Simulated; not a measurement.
# SnTe: strain along the normal

SnTe (rock salt, Fm-3m, 32.911 Å³/atom at rest) under an equal strain ε in the (001) plane with the normal axis free, as in a coherent film. PBE in a plane-wave DFT program (PAW, default set), 420 eV, 13×13×13 Γ-centred mesh, Fermi-Dirac smearing 0.05 eV; ions are relaxed within the symmetry of each cell.

Here s stands for strain and y for normal strain.

```
strain (%)  normal strain (%)
----------  -----------------
-3.00                       ?
-1.50                    0.09
-1.00                    0.06
-0.50                    0.03
0.00                     0.00
0.50                    -0.02
1.00                    -0.05
1.50                    -0.08
```

Q: Using a straight line, estimate the missing y at s = -3.00 from the other rows, showing the fit.

A: Means: s 0, y 0.004. About the means, the sum of products is -0.39000 and the sum of squares of s is 7.0000; the slope is their ratio. Least squares gives y = 0.004 - 0.0557·s. Residuals (row less fit): 0.002, 0.000, -0.002, -0.004, 0.004, 0.002, 0.000; standard error 0.003 (degrees of freedom: 5). The slope, -0.06 ± 0.00, is the elastic response of the normal axis, −2C12/C11 for this plane. At the withheld row, y = 0.004 - 0.0557 × (-3.0) = 0.171%. The calculation gives 0.16%, 0.011% below the prediction (4.6 % of the range of y in the table). The row lies outside the fitted rows, so this is an extrapolation. The fitted rows scatter only by rounding.

This level leaves no gap over 0.05 eV at strain -1.50, -1.00, -0.50, where the mesh may be coarse. SnTe stands in this structure, which distorts at low temperature. Rows are the converged runs of the series near zero and its far end; series whose fitted rows scatter by over a few per cent of the range, as at a crossing or softening among them, aren't shown in this form. Most that stay on the fit to the last digits aren't either.
